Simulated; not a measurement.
System: SnTe (model structure, within 0.1 Å of P6₃/mmc, No. 194, 4 atoms in the cell). Method: PBEsol+SOC (PAW).

Run with plane-wave cutoff 520 eV, 6×6×6 k mesh, Fermi–Dirac smearing 0.01 eV, PAW data made under PBE.

Cell (relaxed with PBEsol):

```
SnTe
1.0
    5.32739     0.00000     0.00000
   -2.66370     4.61366     0.00000
    0.00000     0.00000     6.34846
Sn Te
2 2
Cartesian
  2.66370   1.53789   0.39716
  0.00000   3.07577   3.57139
  2.66370   1.53789   3.57190
  0.00000   3.07577   0.39767
```

Question: What does this level give for the band gap, smallest direct gap on the k points sampled and direct gap at Γ?

Answer: 
- band gap: 0.05 eV (indirect)
- smallest direct gap on the k points sampled: 0.08 eV
- direct gap at Γ: 2.16 eV

Computing time: roughly 4 core-minutes.

A model structure was made by putting elements into a prototype or built by hand; it is no filed structure, need not be a known phase, and can be a saddle point held by its symmetry.
